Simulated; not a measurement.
## LiTaO3: point defects

Take a 20-atom supercell of LiTaO$_{3}$ (space group R3c, No. 161) at its relaxed geometry as the base.

```xyz
20
Lattice="5.1910 0.0000 0.0000 0.0000 5.9940 4.6381 0.0000 -2.9970 4.6381" Properties=species:S:1:pos:R:3 pbc="T T T"
Li     0.0000     2.9970     5.1841
Li     2.5955    -1.4985     5.1841
Li     0.0000     0.0000     2.8650
Li     2.5955     1.4985     7.5032
Ta     0.0000     2.9970     9.1081
Ta     2.5955     1.4985     4.4700
Ta     0.0000     0.0000     6.7891
Ta     2.5955     4.4955     6.7891
O      4.5595     4.4540     3.5059
O      1.9640    -0.0415     3.5059
O      1.5775     2.8154     3.5059
O      4.1730    -1.6802     3.5059
O      4.2449     1.7216     3.5059
O      1.6494     3.2202     8.1440
O      1.0179     1.3169     5.8249
O      3.6134    -0.1817     1.1868
O      0.6315     1.4570     1.1868
O      3.2269     2.9555     5.8249
O      3.5416     0.2231     5.8249
O      0.9461     4.7187     5.8249
```

One neutral defect a cell, atoms relaxed at fixed cell.

Method: PBE (plane waves to 420 eV, PAW, no SOC), earlier PAW set.

```csv
change,pressure,total moment of the cell,gap of the supercell
perfect supercell,0.0 GPa,–,3.82 eV
Ta interstitial (started 1.83 Å from the nearest host atom),[?],[?],zero
Ta on a O site (antisite),4.2 GPa,[?],zero
"O on a Li site (antisite), unshaken start",3.1 GPa,3.0 μB,0.92 eV
```

Task: What belongs in the blanks?

Result: 
- Ta interstitial (started 1.83 Å from the nearest host atom), pressure: 6.7 GPa
- Ta interstitial (started 1.83 Å from the nearest host atom), total moment of the cell: 0.0 μB
- Ta on a O site (antisite), total moment of the cell: 0.6 μB

The magnetic state is the one reached from the starting moments; the real material's order can differ, and small cells can't hold many antiferromagnetic ones. In so small a cell the defect repeats every few ångströms: this is an ordered compound, not a dilute defect. A case with no gap was solved on a k-mesh chosen for an insulator, which is coarse for it. The O antisite started exactly on the Li site, in a supercell that already lacks the site's threefold symmetry, and relaxed without symmetry; the other defects started slightly shaken. With Ta present, leaving out spin-orbit coupling can change the band edges. Starting moments died away, wholly or in part, for Ta interstitial (started 1.83 Å from the nearest host atom) and Ta on a O site (antisite); another magnetic solution may exist. No Hubbard U is applied, and correlation can decide whether such a compound is a metal. Where the two band edges lie in opposite spin channels, the gap is a spin-flip gap.

The program is a quantum-chemistry and plane-wave code.
